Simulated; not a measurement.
BaF2 (fluorite), {111} plane, cut in the gap of 0.90 Å between Ba and F layers, slip along 1/2<110>. One fault in a tilted periodic cell of 18 layers (21.639 Å high, held); atoms relax along the normal alone, which with the held height raises the peaks somewhat. Slip vector 4.417 Å long. k-points: Γ-centred 7×7×2 mesh; occupations: Fermi-Dirac, 0.050 eV; spin polarisation not allowed. Scalar-relativistic, no spin-orbit coupling.

### Question
Predict the shape of the fault-energy line (peak, inner minima, steepest slope) from the program with PBE.

### Answer

* **highest fault energy on the line**: 1610 mJ/m² at 0.50 of the slip
* **inner minima (faults that can rest on this line)**: none on the points computed
* **steepest rise (ideal shear stress of rigid slip, from neighbouring points)**: 12 GPa
* **pressure of the held cell at the peak**: 2.68 GPa
(fraction of slip, γ (mJ/m²)): (0.000, 0); (0.083, 146); (0.167, 539); (0.250, 997); (0.333, 1343); (0.417, 1546); (0.500, 1612); (0.583, 1546); (0.667, 1343); (0.750, 997); (0.833, 539); (0.917, 146)
